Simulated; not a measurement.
GeSb₂Te₄ (R3m, No. 160, 7 atoms in the cell; start mp-1224350) was calculated with PBE+SOC (PAW).

Run with plane-wave cutoff 520 eV, 10×10×10 k mesh (gaps sampled on it and along the standard symmetry lines), Fermi–Dirac smearing 0.01 eV, PAW data made under PBE.

Cell (relaxed with PBE-D3(BJ)):

```yaml
crystal:
  lattice:
    - [2.12795, 1.22857, 13.63211]
    - [-2.12795, 1.22857, 13.63211]
    - [0.00000, -2.45715, 13.63211]
  atoms:
    - { symbol: Ge, position: [0.43131, 0.43131, 0.43131] }
    - { symbol: Sb, position: [0.57189, 0.57189, 0.57189] }
    - { symbol: Sb, position: [0.00162, 0.00162, 0.00162] }
    - { symbol: Te, position: [0.13313, 0.13313, 0.13313] }
    - { symbol: Te, position: [0.86356, 0.86356, 0.86356] }
    - { symbol: Te, position: [0.28783, 0.28783, 0.28783] }
    - { symbol: Te, position: [0.71072, 0.71072, 0.71072] }
```

Task: Give the computed band gap, smallest direct gap on the k points sampled and direct gap at Γ.

Result: 
* **band gap**: 0.01 eV (under three smearing widths, so not firm; 0.08 eV on the mesh alone)
* **smallest direct gap on the k points sampled**: 0.04 eV
* **direct gap at Γ**: 0.32 eV

Note: cell and atoms aren't relaxed at this level (largest force component 0.26 eV/Å, pressure 2.0 GPa).

Static lattice: no zero-point or thermal effects.

The cell is a polar ordered model with layers stacked Te–Sb–Te–Sb–Te–Ge–Te. It isn't the usual centrosymmetric structure (R-3m), whose gap can differ.
